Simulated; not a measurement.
A stack in vacuum: 2 layers of PtTe2, started at antiparallel, shifted by (1/3,2/3) (PtTe2 octahedral (1T); facing atoms over hollows or bridges).

Values marked by level come from PBE+D3(BJ) (plane waves to 420 eV, PAW); PBE (plane waves to 420 eV, PAW); r2SCAN (plane waves to 500 eV, PAW). Geometries and values that name no level are of the first. Spin–orbit coupling is left out; with elements this heavy it can move edges by tenths of an eV. Its k-point mesh 12×12×1, Fermi–Dirac width 0.05 eV. A dipole correction is on.

Problem. Predict its spacing and binding.

Solution. The gap between facing atomic planes is 2.67 Å. The step of the vacuum level across the stack (top less bottom) is -0.05 eV, the interaction energy of the frozen layers comes out as -39.8 meV/Å² and the interaction energy without the D3 term at this geometry is +1.8 meV/Å². The interaction energy at r2SCAN, without a dispersion term, at this geometry is +0.2 meV/Å². The spacing and interaction energy when relaxed at plain PBE (a flat surface, so the spacing is loose) comes out as 3.2 Å and -1.7 meV/Å² and the work functions of the lower and upper faces comes out as 4.24 and 4.19 eV.
